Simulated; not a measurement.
# TiC: energy against volume

TiC (rock salt, Fm-3m, 9.892 Å³/atom and stress up to 0.01 GPa in the relaxed cell, cube axes along x, y and z) under an equal strain ε along all three axes. PBEsol in a plane-wave DFT program (PAW, default set), 420 eV, 23×23×23 Γ-centred mesh, Fermi-Dirac smearing 0.10 eV; ions are relaxed, or left where forces stay under 0.02 eV/Å, within the symmetry of each cell.

Here V stands for volume and E for E less E0.

```csv
volume (Å³/atom),E less E0 (meV/atom),pressure (GPa)
9.0286,?,?
9.3107,31.43,18.28
9.4539,17.39,13.27
9.5986,7.59,8.56
9.7448,1.86,4.14
9.8924,0.00,0.00
10.0416,1.86,-3.88
10.1922,7.27,-7.51
10.3443,16.07,-10.91
10.4979,28.11,-14.09
```

The 9 complete rows are fitted with the third-order Birch-Murnaghan form, a cubic in V^(-2/3), E against V. With u = V^(-2/3) - 0.217, the rows have u = 0.008950, 0.006662, 0.004409, 0.002189, 0.000003, -0.002152, -0.004274, -0.006364, -0.008424. Least squares gives E = 0.002 - 15.88·u + 394177·u² - 5231·u³. Residuals (row less fit): -0.001, 0.001, -0.004, 0.004, -0.002, -0.002, -0.001, 0.001, -0.001; standard error 0.003 (degrees of freedom: 5). Its minimum lies at u = 0.000020, so V0 = (0.217020)^(-3/2) = 9.891. There d²E/du² = 788400 and d³E/du³ = -31390, so B0 = (4/9) × 9.891^(-7/3) × 788400 × 0.160218 = 267 GPa (the last factor turns the table's units into GPa), and B0' = 4 + (2/3) × 0.217020 × (-31390)/788400 = 4.0. B0' rests on the cubic coefficient alone and has a standard error well below 0.1 from these residuals.

Q: Estimate the missing E (V = 9.0286); what did the run itself give?

A: u = 0.013632, so E = 0.002 - 15.88 × 0.013632 + 394177 × 0.013632² - 5231 × 0.013632³ = 73.023 meV/atom. The calculation gives 73.02 meV/atom, which the fit meets to the printed digits. The row lies outside the fitted rows, so this is an extrapolation. The scatter of the fitted rows lies at the last printed digit.

In a metal these values are sensitive to mesh and smearing; energies are taken to zero smearing, stresses follow the free energy. The runs aren't spin-polarised. Other structures, which can take over under pressure, weren't tried. The same form fitted to the pressure column gives B0' = 4.0; series where the two differ by over 0.4 aren't shown. Rows are the converged runs of the series near zero and its far end, less any whose ions stayed unrelaxed beside relaxed ones; series whose fitted rows scatter by over a few per cent of the range, as at a crossing or softening among them, aren't shown in this form.
